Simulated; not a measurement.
## Effect of x(O) = 0.333, 9 atoms, R3 on SnSe2

Consider SnSe2 in the CdI2 type structure (space group P-3m1, No. 164; a = 3.840 Å, c = 6.006 Å; layered, stacked along the Cartesian z axis).

The other end (x = 1) is SnO₂ in the CdI2 type structure (space group P-3m1, No. 164; a hypothetical phase, not in the database extracts checked; layered, stacked along the Cartesian z axis): 13.72 Å³/atom, gap 1.87 eV; this end may not be an ambient phase.

One thing is altered: a fraction x = 0.333 of the Se sites is given to O, ordered in a cell of 9 atoms (starting symmetry R3) and fully relaxed.

Method: Kohn–Sham DFT with the PBE-D3(BJ) functional, run with PAW and 420 eV plane waves, without spin-orbit coupling. Settings: 7×7×7 k-points, 0.05 eV Fermi–Dirac smearing, for the changed cell.

```csv
quantity,base,changed,shift
volume per atom,25.57 Å³,21.94 Å³,-3.624 Å³
density,5.99 g/cm³,5.92 g/cm³,-0.07 g/cm³
shortest interatomic distance,2.730 Å,2.215 Å,-0.515 Å
band gap,0.36 eV,zero,–
mixing energy (to 0.01 eV only: unlike meshes or grids) (against an end that may be hypothetical),–,+0.15 eV/atom,–
deviation of the volume from the linear (Vegard-type) interpolation,–,+1.5 %,–
mean first-shell distances,–,"Se–Sn 2.692 Å (end compound 2.730 Å), O–Sn 2.220 Å (end compound 2.114 Å)",–
```

Final structure:

```
CELL_PARAMETERS angstrom
      3.14268     1.81443     5.77247
     -3.14268     1.81443     5.77247
      0.00000    -3.62886     5.77247
ATOMIC_POSITIONS crystal
  Sn 0.01007 0.65653 0.36283
  Sn 0.65653 0.36283 0.01007
  Sn 0.36283 0.01007 0.65653
  Se 0.10468 0.10468 0.10468
  O  0.72811 0.72811 0.72811
  O  0.39378 0.39378 0.39378
  Se 0.59363 0.91008 0.24028
  Se 0.24028 0.59363 0.91008
  Se 0.91008 0.24028 0.59363
```

These are small ordered cells, not random alloys; other orderings at the same x differ. Stability against distortions was not tested. All final runs are without spin polarisation. Gaps under 0.05 eV, about the width of the smearing, are given as zero. The zero or small gap of Sn3Se4O2 can change with the level of theory.
